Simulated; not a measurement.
## Pulling apart fcc Al on a (111) plane

A periodic column of 6 atoms of fcc Al on a (111) plane, 14.0 Å high with a cross-section of 7.07 Å², is opened rigidly by δ between two planes (Al and Al) that lie 2.33 Å apart in the crystal; no atom relaxes. E is the energy per area over the closed crystal. It reaches 1.64 J/m² at δ = 3.5 Å and 1.654 J/m² at 7 Å, which is taken as W, the work of separation into unrelaxed faces. Rose's binding relation, made for metals, has E = W·[1 - (1 + t)·exp(-t)] with t = δ/λ, so each row gives a t, and t should be a line through zero in δ. At large t a small error in W moves t much: 1 % in W is about 0.05 at t = 3. All values below come from PBE (plane waves to 420 eV, PAW). All rows share a 17×17×3 k mesh and Fermi-Dirac smearing of 0.1 eV (energies taken to zero smearing), without spin polarisation or spin-orbit coupling.

```csv
δ (Å),t,E (J/m²)
0.30,0.58,0.191
0.45,0.86,0.351
0.60,1.14,0.519
0.80,1.50,0.734
1.00,1.88,0.928
1.70,?,?
```

### Question
Fit t against δ with a straight line, and predict the withheld value at δ = 1.70.

### Answer
With u = δ - 0.63, the rows have u = -0.33000, -0.18000, -0.03000, 0.17000, 0.37000. Means: u 0, t 1.192. About the means, the sum of products is 0.57020 and the sum of squares of u is 0.30800; the slope is their ratio. Least squares gives t = 1.192 + 1.851·u. Residuals (row less fit): -0.001, 0.001, 0.004, -0.007, 0.003; standard error 0.005 (degrees of freedom: 3). The slope gives λ = 0.54 Å, and the line's value at δ = 0 is 0.03, where the relation has zero. The relation's largest opening stress is W/(e·λ) = 1.654/(2.718 × 0.54) × 10 = 11 GPa; the steepest step between computed openings has 11 GPa. At the withheld row, u = 1.07000, so t = 1.192 + 1.851 × 1.07000 = 3.173. The calculation gives 3.27, 0.097 above the prediction (3.6 % of the range of t in the table). The row lies outside the fitted rows, so this is an extrapolation.

 Openings of 0.15, 1.3, 2.2 and 2.8 Å were run too and aren't shown. Only series are tabulated where E rises all the way to W of 0.6 J/m² or more and the shown t lie near a line through zero, so the table doesn't show how often the relation holds.

In energy, the predicted t means E = 1.654 × [1 - (1 + 3.17)·exp(-3.17)] = 1.36 J/m², against 1.39 J/m² from the run.

Each row is one calculation, so residuals can be the form's limits or numerical noise.
